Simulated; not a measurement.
A calculation on NiGe (Pnma, No. 62, 8 atoms in the cell; start mp-1099) returned bulk modulus 133 GPa, cohesive energy 4.54 eV/atom.

### Question
Which level of theory produced these numbers?
A) LDA
B) PBEsol
C) r²SCAN
D) PBE

### Answer
D, PBE

The others give: PBEsol 154 GPa, 5.18 eV/atom; r²SCAN 148 GPa; LDA 165 GPa, 5.72 eV/atom.

Unless a cell is named, each level is at its own relaxed cell (LDA 12.74, PBE 13.73, PBEsol 13.11, r²SCAN 13.30 Å³/atom).

The crystal itself was run without spin with PBEsol, r²SCAN, LDA, PBE; a magnetic state was not tried in these runs.

Caveats: the bulk modulus is −V dP/dV from two relaxed cells at ±2 % in volume (PBEsol, r²SCAN, LDA, PBE); the relaxation could not lower the start's symmetry, so the cell can be a saddle point above a distorted one (PBEsol, r²SCAN, LDA, PBE). The program's density-functional and Hartree–Fock values are scalar-relativistic unless marked +SOC, with PAW data made under PBE.

A start named mp-… is a Materials Project structure, which need not be a measured phase.
